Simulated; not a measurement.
Input and output of a self-consistent single point for a (111) slab of HfC (cut from a parent of space group no. 225; 16 atoms in the cell) (unnamed code).

Method of the run: revPBE, PAW files made with PBE (plane waves; the unnamed code).

The change in words: vacuum of 28 angstrom (first run: 14 Å). Reference geometry:
```yaml
crystal:
  lattice:
    - [6.61940, 0.00000, 0.00000]
    - [3.30970, 5.73257, 0.00000]
    - [0.00000, 0.00000, 18.01340]
  atoms:
    - { symbol: Hf, position: [0.51821, 0.86590, 0.46287] }
    - { symbol: Hf, position: [0.01821, 0.36590, 0.46287] }
    - { symbol: Hf, position: [0.51821, 0.36590, 0.46287] }
    - { symbol: Hf, position: [0.01821, 0.86590, 0.46287] }
    - { symbol: Hf, position: [0.18487, 0.53256, 0.61140] }
    - { symbol: Hf, position: [0.68487, 0.03256, 0.61140] }
    - { symbol: Hf, position: [0.18487, 0.03256, 0.61140] }
    - { symbol: Hf, position: [0.68487, 0.53256, 0.61140] }
    - { symbol: C, position: [0.68487, 0.03256, 0.38860] }
    - { symbol: C, position: [0.18487, 0.53256, 0.38860] }
    - { symbol: C, position: [0.68487, 0.53256, 0.38860] }
    - { symbol: C, position: [0.18487, 0.03256, 0.38860] }
    - { symbol: C, position: [0.35154, 0.69923, 0.53713] }
    - { symbol: C, position: [0.85154, 0.19923, 0.53713] }
    - { symbol: C, position: [0.35154, 0.19923, 0.53713] }
    - { symbol: C, position: [0.85154, 0.69923, 0.53713] }
```

Reference input (self-consistent single point, DFT, revPBE, plane waves, PAW files made with PBE): kpoints.mp_grid.grid = 3 3 1; hamiltonian.xc = revpbe; hamiltonian.pseudopotentials = {kind: paw} (the program's default PAW files); scf.occupations.method = methfessel_paxton; scf.occupations.width = 0.136 eV. This run's input differs from it in these lines:

Unnamed-code input:
```diff
@@ -5,20 +5,20 @@
     - [3.309700, 5.732569, 0.000000]
-    - [0.000000, 0.000000, 18.013400]
+    - [0.000000, 0.000000, 32.013386]
   atoms:
-    - { symbol: Hf, position: [0.518206, 0.865897, 0.462867] }
-    - { symbol: Hf, position: [0.018206, 0.365897, 0.462867] }
-    - { symbol: Hf, position: [0.518206, 0.365897, 0.462867] }
-    - { symbol: Hf, position: [0.018206, 0.865897, 0.462867] }
-    - { symbol: Hf, position: [0.184873, 0.532564, 0.611400] }
-    - { symbol: Hf, position: [0.684873, 0.032564, 0.611400] }
-    - { symbol: Hf, position: [0.184873, 0.032564, 0.611400] }
-    - { symbol: Hf, position: [0.684873, 0.532564, 0.611400] }
-    - { symbol: C, position: [0.684873, 0.032564, 0.388600] }
-    - { symbol: C, position: [0.184873, 0.532564, 0.388600] }
-    - { symbol: C, position: [0.684873, 0.532564, 0.388600] }
-    - { symbol: C, position: [0.184873, 0.032564, 0.388600] }
-    - { symbol: C, position: [0.351540, 0.699230, 0.537133] }
-    - { symbol: C, position: [0.851540, 0.199230, 0.537133] }
-    - { symbol: C, position: [0.351540, 0.199230, 0.537133] }
-    - { symbol: C, position: [0.851540, 0.699230, 0.537133] }
+    - { symbol: Hf, position: [0.518206, 0.865897, 0.479106] }
+    - { symbol: Hf, position: [0.018206, 0.365897, 0.479106] }
+    - { symbol: Hf, position: [0.518206, 0.365897, 0.479106] }
+    - { symbol: Hf, position: [0.018206, 0.865897, 0.479106] }
+    - { symbol: Hf, position: [0.184873, 0.532564, 0.562683] }
+    - { symbol: Hf, position: [0.684873, 0.032564, 0.562683] }
+    - { symbol: Hf, position: [0.184873, 0.032564, 0.562683] }
+    - { symbol: Hf, position: [0.684873, 0.532564, 0.562683] }
+    - { symbol: C, position: [0.684873, 0.032564, 0.437317] }
+    - { symbol: C, position: [0.184873, 0.532564, 0.437317] }
+    - { symbol: C, position: [0.684873, 0.532564, 0.437317] }
+    - { symbol: C, position: [0.184873, 0.032564, 0.437317] }
+    - { symbol: C, position: [0.351540, 0.699230, 0.520894] }
+    - { symbol: C, position: [0.851540, 0.199230, 0.520894] }
+    - { symbol: C, position: [0.351540, 0.199230, 0.520894] }
+    - { symbol: C, position: [0.851540, 0.699230, 0.520894] }
 kpoints:
```

Output, abridged:

```
SCF iter   1: F=—  HF=-127877.654149 eV  |F-HF|=—  |Δ(HF+E_count)|=         —  Δρ=6.47e-2  dr2=3.81e2  ethr=3.10e-3  ⟨swp⟩=7.0  Hψ=1738  notcnv=0  defer=1
all-band conjugate gradients solve this SCF's bands
preconditioner: auto → Resta (q_TF=auto, 2.082 Å⁻¹)
SCF iter   2: F=—  HF=-128334.430669 eV  |F-HF|=—  |Δ(HF+E_count)|=    4.57e2  S|Δr|=    0.00e0  Δρ=1.79e-1  dr2=8.64e3  ethr=3.10e-3  ⟨swp⟩=28.7  Hψ=4589  notcnv=0  defer=44  recentre
   [... lines left out ...]
SCF iter  18: F=—  HF=-127853.270351 eV  |F-HF|=—  |Δ(HF+E_count)|=   9.75e-7  S|Δr|=    0.00e0  Δρ=5.29e-6  dr2=7.12e-7  ethr=1.26e-9  ⟨swp⟩=2.0  Hψ=664  notcnv=0  defer=34
SCF iter  19: F=—  HF=-127853.270351 eV  |F-HF|=—  |Δ(HF+E_count)|=   4.13e-7  S|Δr|=    0.00e0  Δρ=2.40e-6  dr2=2.75e-7  ethr=2.96e-10  ⟨swp⟩=2.3  Hψ=727  notcnv=0  defer=34
SCF iter  20: F=-127853.270351 eV  HF=-127853.270351 eV  |F-HF|=2.84e-8  |Δ(HF+E_count)|=   1.71e-7  S|Δr|=    0.00e0  Δρ=1.18e-6  dr2=4.88e-8  ethr=4.17e-11  ⟨swp⟩=19.7  Hψ=3357  notcnv=0
SCF 1 converged in 20 iterations: F = -127853.270351 eV  dr2 = 4.88e-8
Stability not checked (fill_not_monotonic)
Free energy (F): -127853.270351 eV
Internal energy: -127853.211688 eV  (E = F + TS)
E sigma→0 (E₀):  -127853.255685 eV
Entropy (-TS):   -0.058664 eV (-3.666 meV/atom)
Fermi energy:    -1.302890 eV
--- Forces (eV/Å), atoms counted from 1 ---
  atom   1  Hf    -0.00000000     0.00000000    -1.64753829
  atom   2  Hf    -0.00000000     0.00000000    -1.64753829
  atom   3  Hf    -0.00000000     0.00000000    -1.64753829
  atom   4  Hf    -0.00000000     0.00000000    -1.64753829
   [... lines left out ...]
  atom  16  C      0.00000000     0.00000000     1.28745860
--- Stress (GPa, compression-positive) ---
       -1.469220      -0.000000       0.000000
       -0.000000      -1.469220       0.000000
        0.000000       0.000000      -1.633533
  P = ⅓ Tr σ = -1.5240 GPa (-15.240 kbar)
  The stress holds the Pulay correction. Without it, at fixed plane waves, as pw.x and ABINIT print it: P = -1.5494 GPa
```

The run converged in 20 iterations. Against the reference run the free energy rises by 2.0 meV/atom and the largest force goes from 1.665 to 1.648 eV/Å.

The starting cell comes from a database of computed structures (which also holds hypothetical and non-ambient phases and stackings), without a prior relaxation at this level. The slab is cut from that crystal, and its faces are unrelaxed. Its lattice was rescaled in the plane by a random factor within 2.5 % of one. Spin polarisation is off, though cut faces can carry moments; the slab shows no gap. The two faces of this cut differ, and no dipole correction was used. Forces in this geometry exceed 1 eV/Å.

Cost on one core of a shared machine: roughly 50 s.
